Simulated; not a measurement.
**What x(Cu) = 0.667, 3 atoms, P-3m1 does to Ag**

Take Ag in the fcc (Cu type) structure (space group Fm-3m, No. 225; a = 4.105 Å) as the base.

The other end (x = 1) is Cu in the fcc (Cu type) structure (space group Fm-3m, No. 225): 11.44 Å³/atom, gap zero.

One thing is altered: Cu replaces 66.7 % of the Ag, ordered in a cell of 3 atoms (starting symmetry P-3m1) and fully relaxed.

Method: r2SCAN/PAW, no spin-orbit coupling. Settings: 20×20×7 k-points, 0.05 eV Fermi–Dirac smearing, for the changed cell.

```tsv
quantity	base	changed	shift
volume per atom	17.30 Å³	13.58 Å³	-3.713 Å³
density	10.36 g/cm³	9.58 g/cm³	-0.78 g/cm³
band gap	zero	zero	–
mixing energy (to 0.01 eV only: unlike meshes or grids)	–	+0.13 eV/atom	–
deviation of the volume from the linear (Vegard-type) interpolation	–	+1.4 %	–
```

Final structure:

```
Cu2Ag
1.0
    2.70565     0.00000     0.00000
   -1.35282     2.34316     0.00000
    0.00000     0.00000     6.42735
Ag Cu
1 2
Direct
  0.00000   0.00000   0.00000
  0.33333   0.66667   0.65104
  0.66667   0.33333   0.34896
```

Each cell is one ordered arrangement of few atoms, which overstates ordering effects compared with a random alloy. Stability against distortions was not tested. The final runs are not spin-polarised.
